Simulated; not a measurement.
**Refining one setting for LaScO₃ (Pnma, 20 atoms in the cell)**

```
LaScO3
1.0
    5.66425     0.00000     0.00000
    0.00000     7.90781     0.00000
    0.00000     0.00000     5.54862
La Sc O
4 4 12
Direct
  0.95538   0.25000   0.01146
  0.04462   0.75000   0.98854
  0.54462   0.75000   0.51146
  0.45538   0.25000   0.48854
  0.50000   0.00000   0.00000
  0.00000   0.00000   0.50000
  0.00000   0.50000   0.50000
  0.50000   0.50000   0.00000
  0.53377   0.25000   0.89948
  0.46623   0.75000   0.10052
  0.96623   0.75000   0.39948
  0.03377   0.25000   0.60052
  0.29628   0.94648   0.70362
  0.70372   0.05352   0.29638
  0.20372   0.05352   0.20362
  0.79628   0.94648   0.79638
  0.79628   0.55352   0.79638
  0.20372   0.44648   0.20362
  0.70372   0.44648   0.29638
  0.29628   0.55352   0.70362
```

Method of the run: PBE, PAW files (plane waves).

The starting cell comes from a database of computed structures (which also holds hypothetical and non-ambient phases and stackings), without a prior relaxation at this level. Its lattice was rescaled by a random factor within 2.5 % of one. In the base run, with a pressure of about 16 GPa the cell is away from its equilibrium volume at this level. The program's pressure includes its estimate of the finite-basis (Pulay) stress.

Held fixed: kpoints.mp_grid.grid = 4 3 4; hamiltonian.xc = pbe; hamiltonian.pseudopotentials = {kind: paw} (the program's default PAW files); scf.occupations.method = fixed.

ΔF is the free energy per atom less that of the last row (61.7 Ry).

The first pressure column holds the program's estimate of the finite-basis (Pulay) stress, which hides part of the cutoff error; the other is without it.

```json
[
 {"basis.ecutwfc": "12.5 Ry", "ΔF (meV/atom)": "7848.5", "pressure (GPa)": "39.21", "largest force (eV/Å)": "1.006", "gap on the mesh (eV)": "3.976", "pressure at a fixed set of plane waves (GPa)": "-248.58", "plane waves": "1247", "iterations": "9"},
 {"basis.ecutwfc": "15.4 Ry", "ΔF (meV/atom)": "2922.8", "pressure (GPa)": "14.00", "largest force (eV/Å)": "1.128", "gap on the mesh (eV)": "4.189", "pressure at a fixed set of plane waves (GPa)": "-119.35", "plane waves": "1727", "iterations": "9"},
 {"basis.ecutwfc": "18.4 Ry", "ΔF (meV/atom)": "990.0", "pressure (GPa)": "15.35", "largest force (eV/Å)": "0.578", "gap on the mesh (eV)": "4.219", "pressure at a fixed set of plane waves (GPa)": "-44.17", "plane waves": "2237", "iterations": "9"},
 {"basis.ecutwfc": "21.7 Ry", "ΔF (meV/atom)": "257.1", "pressure (GPa)": "16.68", "largest force (eV/Å)": "0.212", "gap on the mesh (eV)": "4.058", "pressure at a fixed set of plane waves (GPa)": "-4.35", "plane waves": "2859", "iterations": "9"},
 {"basis.ecutwfc": "24.6 Ry", "ΔF (meV/atom)": "67.0", "pressure (GPa)": "16.42", "largest force (eV/Å)": "0.172", "gap on the mesh (eV)": "4.093", "pressure at a fixed set of plane waves (GPa)": "9.47", "plane waves": "3471", "iterations": "10"},
 {"basis.ecutwfc": "27.9 Ry", "ΔF (meV/atom)": "12.0", "pressure (GPa)": "16.25", "largest force (eV/Å)": "0.171", "gap on the mesh (eV)": "4.091", "pressure at a fixed set of plane waves (GPa)": "14.67", "plane waves": "4173", "iterations": "9"},
 {"basis.ecutwfc": "30.9 Ry", "ΔF (meV/atom)": "2.3", "pressure (GPa)": "16.24", "largest force (eV/Å)": "0.172", "gap on the mesh (eV)": "4.091", "pressure at a fixed set of plane waves (GPa)": "15.93", "plane waves": "4863", "iterations": "9"},
 {"basis.ecutwfc": "35.6 Ry", "ΔF (meV/atom)": "0.65", "pressure (GPa)": "16.25", "largest force (eV/Å)": "0.172", "gap on the mesh (eV)": "4.090", "pressure at a fixed set of plane waves (GPa)": "16.24", "plane waves": "5991", "iterations": "9"},
 {"basis.ecutwfc": "40.1 Ry", "ΔF (meV/atom)": "0.49", "pressure (GPa)": "16.24", "largest force (eV/Å)": "0.172", "gap on the mesh (eV)": "4.090", "pressure at a fixed set of plane waves (GPa)": "16.23", "plane waves": "7191", "iterations": "9"},
 {"basis.ecutwfc": "46.3 Ry", "ΔF (meV/atom)": "0.24", "pressure (GPa)": "16.24", "largest force (eV/Å)": "0.172", "gap on the mesh (eV)": "4.090", "pressure at a fixed set of plane waves (GPa)": "16.23", "plane waves": "8949", "iterations": "10"},
 {"basis.ecutwfc": "54 Ry", "ΔF (meV/atom)": "0.16", "pressure (GPa)": "16.24", "largest force (eV/Å)": "0.172", "gap on the mesh (eV)": "4.090", "pressure at a fixed set of plane waves (GPa)": "16.23", "plane waves": "11287", "iterations": "9"},
 {"basis.ecutwfc": "61.7 Ry", "ΔF (meV/atom)": "0.00", "pressure (GPa)": "16.24", "largest force (eV/Å)": "0.172", "gap on the mesh (eV)": "4.090", "pressure at a fixed set of plane waves (GPa)": "16.22", "plane waves": "13729", "iterations": "9"}
]
```

Pressure within 1 GPa of the last row: from basis.ecutwfc = 18.4 Ry on; the one before it is off by 2.2 GPa. The value it settles on is 16.2 GPa at this level of theory and with the other settings as held.

The gap is read on the k-point mesh of the run and can differ from the gap over the whole zone at this level.

Keys are those of the program.
